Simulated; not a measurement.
**A self-consistent single point of HRh (Fm-3m, 2 atoms in the cell) with the unnamed code**

Method of the run: LDA (PW92), default PAW files made with PBE (plane waves; the unnamed code).

Input:

Unnamed-code input:
```yaml
# HRh
crystal:
  lattice:
    - [0.000000, 2.022542, 2.022542]
    - [2.022542, 0.000000, 2.022542]
    - [2.022542, 2.022542, 0.000000]
  atoms:
    - { symbol: H, position: [0.500000, 0.500000, 0.500000] }
    - { symbol: Rh, position: [0.000000, 0.000000, 0.000000], spin: 1.0 }
basis:
  ecutwfc: 420.0 eV
kpoints:
  mp_grid:
    grid: [14, 14, 14]
hamiltonian:
  xc: lda
  pseudopotentials:
    kind: paw
magnetization:
  spin_polarized: true
scf:
  occupations:
    method: gaussian
    width: 0.1 eV
output:
  forces: true
  eigenvalues: true
  stress: true
```

Log, with long lists cut:

```
WARN dft: RAYON_NUM_THREADS=1 ignored (pool sized by the plan → 1); use --threads N
Pseudopotentials: kind: paw
Pseudopotential: H, paw, valence charge 1
Pseudopotential: Rh, paw, valence charge 17
Crystal: 2 atoms, lattice volume = 16.547 Å³
Basis set: ecut = 420 eV, 331 PW (Γ)
Bands: 14, of which v1, the nominal top of the filled ones, is band 9 counted from 1 (8 counted from 0)
Symmetry: 48 space group operations
Space group: Fm-3m (ITA 225), of the structure as read, at distance tolerance 2.5e-5 Å
Magnetic group: BNS 225.116 (UNI 1618), of the structure as read, at distance tolerance 2.5e-5 Å
k-points: 104 of 2744
PAW frozen core: Rh, regenerated for the run's functional, and the local potential with it
Initial density: superposition of atomic densities (chi_scale 0.1, normalization cell)
Starting moments: Σ|m| = 1 μB on 1 of 2 sites
Initial wavefunctions: pseudopotential atomic-orbital guess
Eigensolver: davidson
Functional: x = slater, c = lda
SCF iter   1: F=—  HF=-6295.203848 eV  |F-HF|=—  |Δ(HF+E_count)|=         —  Δρ=8.64e-2 (↑8.64e-2 ↓3.12e-2)  dr2=1.86e0  dr2_m=2.60e-1  M=0.190 μB ∫|m|=0.194 μB  β_m=0.30  ethr=3.10e-3  ⟨swp⟩=4.4  Hψ=14509  notcnv=0
Mixer restart at iter 1: flushing history
all-band conjugate gradients solve this SCF's bands
preconditioner: auto → none
SCF iter   2: F=—  HF=-6294.582835 eV  |F-HF|=—  |Δ(HF+E_count)|=   6.21e-1  Δρ=5.61e-2 (↑5.61e-2 ↓2.09e-2)  dr2=6.94e-1  dr2_m=1.34e-1  M=0.174 μB ∫|m|=0.178 μB  β_m=0.54  ethr=3.10e-3  ⟨swp⟩=2.0  Hψ=5448  notcnv=0  defer=97
SCF iter   3: F=—  HF=-6294.268219 eV  |F-HF|=—  |Δ(HF+E_count)|=   3.15e-1  Δρ=1.08e-2 (↑8.85e-3 ↓1.08e-2)  dr2=5.05e-3  dr2_m=1.15e-2  M=0.097 μB ∫|m|=0.101 μB  β_m=0.77  ethr=3.10e-3  ⟨swp⟩=2.0  Hψ=4642  notcnv=0  defer=97
SCF iter   4: F=—  HF=-6294.280541 eV  |F-HF|=—  |Δ(HF+E_count)|=   1.23e-2  Δρ=3.41e-3 (↑3.41e-3 ↓2.10e-3)  dr2=5.16e-4  dr2_m=1.06e-3  M=0.033 μB ∫|m|=0.035 μB  β_m=0.85  ethr=2.81e-5  ⟨swp⟩=2.0  Hψ=6404  notcnv=0  defer=94
SCF iter   5: F=—  HF=-6294.280250 eV  |F-HF|=—  |Δ(HF+E_count)|=   2.91e-4  Δρ=1.02e-3 (↑1.02e-3 ↓7.56e-4)  dr2=1.60e-5  dr2_m=1.17e-4  M=0.010 μB ∫|m|=0.011 μB  β_m=0.93  ethr=2.87e-6  ⟨swp⟩=1.8  Hψ=3567  notcnv=0  defer=94
SCF iter   6: F=—  HF=-6294.280231 eV  |F-HF|=—  |Δ(HF+E_count)|=   1.85e-5  Δρ=2.65e-4 (↑2.65e-4 ↓1.66e-4)  dr2=3.22e-5  dr2_m=4.44e-7  M=0.001 μB ∫|m|=0.001 μB  β_m=0.94  ethr=8.88e-8  ⟨swp⟩=2.2  Hψ=4370  notcnv=0  defer=94
SCF iter   7: F=—  HF=-6294.280229 eV  |F-HF|=—  |Δ(HF+E_count)|=   2.45e-6  Δρ=7.98e-5 (↑7.98e-5 ↓6.08e-5)  dr2=9.11e-8  dr2_m=7.42e-7  M=0.001 μB ∫|m|=0.001 μB  β_m=0.97  ethr=8.88e-8  ⟨swp⟩=2.3  Hψ=4144  notcnv=0  defer=94
SCF iter   8: F=—  HF=-6294.280229 eV  |F-HF|=—  |Δ(HF+E_count)|=   5.45e-9  Δρ=1.09e-5 (↑6.13e-6 ↓1.09e-5)  dr2=4.64e-8  dr2_m=1.41e-9  M=-0.000 μB ∫|m|=0.000 μB  β_m=0.89  ethr=5.06e-10  ⟨swp⟩=2.2  Hψ=4637  notcnv=0  defer=94
SCF iter   9: F=—  HF=-6294.280229 eV  |F-HF|=—  |Δ(HF+E_count)|=   9.02e-9  Δρ=2.44e-6 (↑2.44e-6 ↓2.27e-6)  dr2=2.48e-11  dr2_m=8.26e-10  M=-0.000 μB ∫|m|=0.000 μB  β_m=0.95  ethr=2.58e-10  ⟨swp⟩=2.1  Hψ=3842  notcnv=0  defer=94
SCF iter  10: F=—  HF=-6294.280229 eV  |F-HF|=—  |Δ(HF+E_count)|=  2.24e-10  Δρ=3.51e-7 (↑9.16e-8 ↓3.51e-7)  dr2=2.89e-11  dr2_m=3.72e-12  M=0.000 μB ∫|m|=0.000 μB  β_m=0.94  ethr=1.00e-12  ⟨swp⟩=2.5  Hψ=4747  notcnv=0  defer=94
SCF iter  11: F=-6294.280229 eV  HF=-6294.280229 eV  |F-HF|=9.09e-13  |Δ(HF+E_count)|=  3.64e-12  Δρ=7.15e-8 (↑2.17e-8 ↓7.15e-8)  dr2=6.61e-13  dr2_m=2.85e-13  M=0.000 μB ∫|m|=0.000 μB  ethr=1.00e-12  ⟨swp⟩=3.3  Hψ=8340  notcnv=0
SCF 1 converged in 11 iterations: F = -6294.280229 eV  dr2 = 6.61e-13
Crystal: 2 atoms, lattice volume = 16.547 Å³
Initial density: read from a saved state, or passed on in memory by an earlier SCF of this step, an earlier step, the calling program or the single point that …
Starting moments: Σ|m| = 1 μB on 1 of 2 sites; this step starts from the density that it was given
Initial wavefunctions: those read from a saved state, or passed on in memory by an earlier step or the calling program
iter 1 solved again at ethr=1.00e-12 eV; its pass at ethr=5.56e-6 eV (dr2=6.89e-13 eV) is discarded
SCF iter   1: F=—  HF=-6294.280229 eV  |F-HF|=—  |Δ(HF+E_count)|=         —  Δρ=7.20e-8 (↑2.16e-8 ↓7.20e-8)  dr2=6.83e-13  dr2_m=2.87e-13  M=0.000 μB ∫|m|=0.000 μB  ethr=1.00e-12  ⟨swp⟩=1.0  Hψ=19710  notcnv=0
preconditioner: auto → none
SCF iter   2: F=—  HF=-6294.268995 eV  |F-HF|=—  |Δ(HF+E_count)|=   1.12e-2  Δρ=9.12e-3 (↑9.12e-3 ↓7.63e-3)  dr2=4.30e-4  dr2_m=1.05e-2  M=0.427 μB ∫|m|=0.453 μB  ethr=5.56e-6  ⟨swp⟩=1.0  Hψ=16797  notcnv=0
SCF iter   3: F=—  HF=-6294.279258 eV  |F-HF|=—  |Δ(HF+E_count)|=   1.03e-2  Δρ=2.24e-3 (↑1.60e-3 ↓2.24e-3)  dr2=7.86e-5  dr2_m=5.49e-4  M=0.157 μB ∫|m|=0.166 μB  ethr=5.56e-6  ⟨swp⟩=1.0  Hψ=8447  notcnv=0
SCF iter   4: F=—  HF=-6294.280228 eV  |F-HF|=—  |Δ(HF+E_count)|=   9.70e-4  Δρ=6.16e-5 (↑6.16e-5 ↓4.33e-5)  dr2=1.85e-7  dr2_m=3.87e-7  M=0.003 μB ∫|m|=0.003 μB  ethr=4.51e-6  ⟨swp⟩=1.0  Hψ=6656  notcnv=0
an SCF towards Hund's moment on open shells that bore less, with the run's symmetry operations kept, reached no lower state that the run goes on to …
WARN: the starting moments were not kept: the SCF closed with an absolute magnetisation of 4.2e-6 μB, where they sum to 1 μB in size (1 site) …
SCF converged after 11 iterations
Magnetization: 0.0000 μB (9.0000 up, 9.0000 down)
Absolute magnetization: 0.0000 μB (∫|ρ↑−ρ↓|, with the PAW one-centre terms)
Spin contamination: 0.0000 ħ² per cell (⟨S²⟩ above its minimum at these occupations)
Per-site moments (μB) at R_I (Å): [(-6.040708435834218e-8, 0.834298575), (3.4226307168261113e-6, 0.834298575)]
Free energy (F): -6294.280229 eV
Harris-Foulkes:  -6294.280229 eV  (|F-HF|=9.09e-13)
Internal energy: -6294.268583 eV  (E = F + TS)
E sigma→0 (E₀):  -6294.274406 eV
Entropy (-TS):   -0.011646 eV (-5.823 meV/atom)
Fermi energy:    19.042437 eV
--- Per-component energies (eV) ---
  E_band       = -126.170126
  E_kinetic    = 587.570381
  E_local      = -1725.976163  (includes V_loc(G=0)·N_el)
  E_nonlocal   = 363.410314
  E_hartree    = 607.314808
  E_xc         = -229.383736
  E_vxc        = -289.611209  (∫ρ·V_xc dr)
  E_paw        = -3465.314424  (= ΣΔE_a)
  E_vpaw       = -276.193027  (= ΣTr[D̂ρ^β])
  E_aug_tail   = 0.000001  (compensation charges beyond the density's cutoff)
  E_ewald      = -2432.512246
  E_core_change = 0.622482  (= ΣΔE_core)
  E_smearing   = -0.011646  (= −TS)
  E_closure    = 0.000000  (closes the sum)
  Σ components = -6294.280229   (vs F -6294.280229, Δ=0.00e0)
--- Forces (eV/Å), atoms counted from 1 ---
  atom   1  H      0.00000000    -0.00000000     0.00000000
  atom   2  Rh    -0.00000000     0.00000000     0.00000000
  max |Σ_I F_I| component: 2.47e-31 eV/Å
--- Stress (GPa, compression-positive) ---
      -14.482009      -0.000000      -0.000000
        0.000000     -14.482009       0.000000
        0.000000       0.000000     -14.482009
  P = ⅓ Tr σ = -14.4820 GPa (-144.820 kbar)
  The stress holds the Pulay correction. Without it, at fixed plane waves, as pw.x and ABINIT print it: P = -14.6435 GPa
--- Band table (eV; the first three rows and the last of 208) ---
  k-point 0 ↑: bands = ["-59.2882", "-27.0491", "-27.0491", "-27.0491", "8.3656", "16.2477", "16.2477", "16.2477", "17.7442", "17.7442", "30.5128", "33.9386", "35.6582", "35.6582"]
  k-point 1 ↑: bands = ["-59.2856", "-27.0702", "-27.0519", "-27.0519", "8.5259", "16.1690", "16.3100", "16.3100", "17.6999", "17.6999", "29.7573", "34.1396", "35.8967", "35.8967"]
  k-point 2 ↑: bands = ["-59.2783", "-27.1291", "-27.0599", "-27.0599", "8.9931", "15.9512", "16.4421", "16.4421", "17.6341", "17.6341", "28.3216", "34.5077", "36.5671", "36.5671"]
  k-point 103 ↓: bands = ["-59.2183", "-27.3446", "-27.2928", "-27.2069", "11.3514", "15.1046", "15.9862", "17.4517", "19.4874", "23.9525", "25.1137", "26.6640", "27.0859", "39.3407"]
```

The run converged in 11 iterations; 4 more went into a search for a lower magnetic state, which found none.

The starting cell comes from a database of computed structures (which also holds hypothetical and non-ambient phases and stackings), without a prior relaxation at this level. Its lattice was rescaled by up to half a per cent. The starting moments vanished: the run ended non-magnetic. The program warned that a starting moment was not kept. With a pressure of about -14 GPa the cell is away from its equilibrium volume at this level. The unnamed code's pressure includes its estimate of the finite-basis (Pulay) stress.
